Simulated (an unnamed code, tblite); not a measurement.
# Antifluorite Li2O, band gap

Reference value: 8 eV (measured, temperature not stated, not corrected to a static lattice; as tabulated in Das et al. (2018), arXiv:1807.05623).

```json
[
 {"level (code)": "GFN2-xTB (tblite)", "value (eV)": "0.00", "cell (Å³/atom)": "10.05", "difference (eV)": "-8.00"},
 {"level (code)": "LDA (unnamed code)", "value (eV)": "4.87 (indirect)", "cell (Å³/atom)": "7.97", "difference (eV)": "-3.13"},
 {"level (code)": "PBE (unnamed code)", "value (eV)": "5.05 (indirect)", "cell (Å³/atom)": "7.97", "difference (eV)": "-2.95"},
 {"level (code)": "PBE-D4 (unnamed code)", "value (eV)": "5.03", "cell (Å³/atom)": "8.07", "difference (eV)": "-2.97"},
 {"level (code)": "rVV10 (unnamed code)", "value (eV)": "5.00", "cell (Å³/atom)": "8.17", "difference (eV)": "-3.00"},
 {"level (code)": "r²SCAN (unnamed code)", "value (eV)": "5.77 (indirect)", "cell (Å³/atom)": "7.97", "difference (eV)": "-2.23"},
 {"level (code)": "B3LYP (VWN-RPA form) (unnamed code)", "value (eV)": "7.23 (indirect)", "cell (Å³/atom)": "7.97", "difference (eV)": "-0.77"},
 {"level (code)": "HSE06 (unnamed code)", "value (eV)": "6.65 (indirect)", "cell (Å³/atom)": "7.97", "difference (eV)": "-1.35"},
 {"level (code)": "PBE0 (unnamed code)", "value (eV)": "7.39 (indirect)", "cell (Å³/atom)": "7.97", "difference (eV)": "-0.61"},
 {"level (code)": "Hartree–Fock (unnamed code)", "value (eV)": "15.07 (indirect)", "cell (Å³/atom)": "7.97", "difference (eV)": "+7.07"},
 {"level (code)": "G0W0@HSE06 (unnamed code)", "value (eV)": "8.63 ± 0.0008 (indirect)", "cell (Å³/atom)": "7.97", "difference (eV)": "+0.63"},
 {"level (code)": "G0W0@PBEsol (unnamed code)", "value (eV)": "7.80 ± 0.0010 (indirect)", "cell (Å³/atom)": "7.97", "difference (eV)": "-0.20"}
]
```

Leaving aside GFN2-xTB, which can be fitted to such values or carry a doubt: Nearest, and too close to rank with a margin of 0.56 eV (twice that across the reference) picked here for doubts on the reference and the settings, and for temperature and zero-point motion: G0W0@PBEsol (-0.20 eV), PBE0 (-0.61 eV), G0W0@HSE06 (+0.63 eV). Hartree–Fock (+7.07 eV) lies farthest from it. Within 1 eV: B3LYP (VWN-RPA form), PBE0, G0W0@HSE06, G0W0@PBEsol. The least costly first-principles kind among them: hybrids or Hartree–Fock (B3LYP (VWN-RPA form), PBE0).

Semilocal Kohn–Sham gaps run low as a rule, and all computed values are for a static lattice, while measured ones hold electron–phonon shifts unless said otherwise. A gap of zero means that the bands touch or overlap; how far they overlap is not shown.  A ± on a computed value is a rough bar: the spread of its extrapolation, a floor set from checks against published values, or a statistical error. GFN2-xTB, PBE-D4, rVV10: the gap is read on the k mesh or supercell of the run alone and can be too large. GFN2-xTB: the method was fitted mainly to molecules. GFN2-xTB: this level closes the gap of the solid. G0W0@HSE06: GW on a hybrid start was not checked against another program. Values are at the measured cell; GFN2-xTB at the level's own relaxed cell; PBE-D4 at the level's own relaxed cell; rVV10 at the level's own relaxed cell. Cutoffs and k meshes differ between the levels. The unnamed code's density-functional and Hartree–Fock values are scalar-relativistic unless marked +SOC, with PAW data made under PBE.

Differences are worked out from the printed values.

The unnamed code is a first-principles code.
